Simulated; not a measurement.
## What biaxial strain −0.50 %, plane normal [001], relaxed out of plane does to ZrSe2

Base system: ZrSe$_{2}$ in the CdI2 type structure (space group P-3m1, No. 164; a = 3.660 Å, c = 5.841 Å; layered, stacked along the Cartesian z axis; relaxed with 0.1 eV smearing). Axes: x lies along a and z along c of the hexagonal cell.

Now apply this change: biaxial strain −0.50 %, plane normal [001], relaxed out of plane (Cartesian); in-plane vectors clamped, the third vector and the atoms free.

Level of theory: PBEsol-D3(BJ), without spin-orbit coupling. k-mesh 18×18×10 (Γ-centred); smearing 0.1 eV (Fermi–Dirac).

The volume per atom shrinks by 0.18 Å³ to 22.41 Å³ and the space group is still P-3m1 (No. 164). The shortest interatomic distance shrinks by 0.003 Å, from 2.655 Å to 2.652 Å and the pressure (mean of the normal stresses, compression positive) goes from zero to 0.4 GPa. The band gap stays zero and the out-of-plane strain amounts to +0.21 %. The mean in-plane stress (compression positive) comes out as +0.7 GPa.

Final structure (turned so that z lies along the plane normal):

```xyz
3
Lattice="3.6415 0.0000 0.0000 1.8208 3.1536 0.0000 0.0000 0.0000 5.8535" Properties=species:S:1:pos:R:3 pbc="T T T"
Zr     0.0000     0.0000     0.0000
Se     1.8208     1.0512     1.6172
Se     3.6415     2.1024     4.2363
```

Stability against distortions was not tested. All final runs are without spin polarisation. The zero gap is a miss of this level of theory: real ZrSe2 is a semiconductor.
